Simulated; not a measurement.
Levels about the gap of amorphous Al28O42Ta (71 atoms in a cell of 778 Å³, 3.44 g/cm³; zone centre alone, so wide bands show as single levels with stretches between that a denser mesh fills), at the geometry that PBE relaxed, where it gives 2.3 GPa on a denser mesh. The participation number counts the atoms over which a state spreads; weights are charges in smoothed Voronoi cells. The levels come from a single point, so bond lengths are those of that geometry. Method of the levels: PBE, scalar-relativistic without spin-orbit coupling. Sampling: the zone centre alone; Fermi-Dirac width 0.02 eV; collinear spin, started from a total moment of 1 μB (at the end a net moment of 1.0 μB). The usual formal charges leave 5 electrons over, so the level spacing at the Fermi energy parts defect or band states and needn't be the band gap. In the spin-polarised cell the level spacing at the Fermi energy can part levels of unlike spin. At PBE the levels at both edges of the gap are localised (band-tail or defect states). The five filled levels from -1.63 eV up hold the 5 electrons left over, and lie above the O-based valence levels, which end at -3.20 eV.

The cell was made by melting and quenching with the CHGNet potential and then relaxed with DFT. O atoms were pushed apart under 1.9 Å during the dynamics, to hinder bonds among them. The hot cell started wider than the set density and was brought back towards it in steps. It is the lowest in DFT energy of 2 quenches. It is a model cell: composition and starting density were chosen by hand, and all elements were melted together. No dispersion term was used. Its density started from a set value of 3.44 and ended at 3.44 g/cm³. Cooling (nominally 280 K/ps over its main leg) ran many orders faster than in experiment, which tends to leave more defects and strain. A cell of this size samples the disorder only roughly. The volume was held where the preparation left it, at a PBE pressure of 2.3 GPa. Stress components on the final sampling reach 3.8 GPa. On a 2×2×2 Γ-centred mesh force components of up to 0.19 eV/Å stay, since the relaxation ran on the zone centre alone.

```csv
"E - E(highest filled), eV",filling,spin,participation number,largest on,weight O,weight Al,weight Ta
-3.20,filled,up,5.0,"O, 3 neighbours",0.95,0.05,0.00
-3.20,filled,dn,5.0,"O, 3 neighbours",0.95,0.05,0.00
-1.63,filled,up,11.2,"Al, 4 neighbours",0.41,0.59,0.00
-1.62,filled,dn,11.1,"Al, 4 neighbours",0.41,0.59,0.00
-1.01,filled,up,10.8,"Al, 4 neighbours",0.40,0.59,0.01
-1.00,filled,dn,10.8,"Al, 4 neighbours",0.40,0.59,0.01
0.00,filled,up,3.2,"Ta, 6 neighbours",0.37,0.09,0.54
0.78,empty,up,3.5,"Ta, 6 neighbours",0.37,0.10,0.52
0.80,empty,dn,17.1,"Ta, 6 neighbours",0.48,0.31,0.21
1.00,empty,up,2.8,"Ta, 6 neighbours",0.36,0.06,0.58
1.11,empty,dn,3.1,"Ta, 6 neighbours",0.35,0.09,0.56
1.12,empty,up,27.4,"Ta, 6 neighbours",0.48,0.40,0.12
1.33,empty,dn,3.1,"Ta, 6 neighbours",0.36,0.09,0.55
1.40,empty,dn,7.6,"Ta, 6 neighbours",0.40,0.26,0.34
```

Most localised among these is the empty level at +1.00 eV, on a Ta atom, which has 6 neighbours (O 1.97 Å, O 1.97 Å, O 2.04 Å, O 2.08 Å, O 2.09 Å, O 2.29 Å).
